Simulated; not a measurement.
The parent structure is Fe in the bcc (W type) structure (space group Im-3m, No. 229; a = 2.8646 Å; ferromagnetic).

The values are results of an electronic-structure code, r2SCAN, PAW, cutoff 500 eV, spin-orbit coupling left out, not measurements.

Before the change:

| Property | Result |
|---|---|
| Largest site moment | 2.79 μB |
| Density | 7.89 g/cm³ |
| Magnetic state | ferromagnetic |
| Shortest interatomic distance | 2.481 Å |

The change: every Fe is replaced by Mn, then cell and atoms are relaxed.

Tabulated Pauling electronegativity and covalent radius: Fe 1.83, 1.32 Å; Mn 1.55, 1.39 Å.

How does this affect the largest site moment, density, magnetic state and shortest interatomic distance?

The largest site moment goes up by 1.09 μB (2.79 μB → 3.88 μB); the density shrinks by 2.13 g/cm³ to 5.76 g/cm³; the magnetic state remains ferromagnetic; the shortest interatomic distance grows by 0.2596 Å (2.481 Å → 2.740 Å).

The magnetic state is the one reached from the starting moments; the real material's order can differ, and small cells can't hold many antiferromagnetic ones. Whether these cells are dynamically stable was not tested. Real Mn is antiferromagnetic at low temperature and ambient pressure, an order that this cell doesn't hold. This is not the structure that Mn has at room temperature and ambient pressure.
